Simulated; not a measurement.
Start of a relaxation of (Ge)1/(GaAs)5 zinc blende (110) superlattice on GaAs (the substrate's cell is 0.1 % off cubic on its mesh, so the two in-plane strains differ):

```xyz
12
Lattice="4.0642 0.0000 0.0000 0.0000 5.7418 0.0000 0.0000 0.0000 12.1985" Properties=species:S:1:pos:R:3 pbc="T T T"
Ge     0.0000     0.0000     0.0000
Ge     2.0321     1.4354     0.0000
Ga     2.0321     2.8709     2.0351
As     0.0000     4.3063     2.0351
Ga     0.0000     0.0000     4.0672
As     2.0321     1.4354     4.0672
Ga     2.0321     2.8709     6.0993
As     0.0000     4.3063     6.0993
Ga     0.0000     0.0000     8.1313
As     2.0321     1.4354     8.1313
Ga     2.0321     2.8709    10.1634
As     0.0000     4.3063    10.1634
```

The numbers are results of PBE (plane waves to 420 eV, PAW), not measurements. Spin–orbit coupling is left out. Its k-point mesh 8×6×3, Fermi–Dirac width 0.01 eV.

Held fixed: cell quantities a, b, angles; free forces relaxed under 0.02 eV/Å.

Task: What does it relax into, and how much energy is released?

Result: The energy falls by 0.025 eV, and the end has space group Pmm2, which the start had and the run cannot lower.

```xyz
12
Lattice="4.0642 0.0000 0.0000 0.0000 5.7418 0.0000 0.0000 0.0000 12.2291" Properties=species:S:1:pos:R:3 pbc="T T T"
Ge     0.0000    -0.0161     0.0000
Ge     2.0321     1.4044     0.0000
Ga     2.0321     2.8295     2.0148
As     0.0000     4.2885     2.0502
Ga     0.0000     0.0328     4.0759
As     2.0321     1.4652     4.0891
Ga     2.0321     2.8910     6.1146
As     0.0000     4.3264     6.1146
Ga     0.0000     0.0328     8.1533
As     2.0321     1.4652     8.1400
Ga     2.0321     2.8295    10.2143
As     0.0000     4.2885    10.1789
```
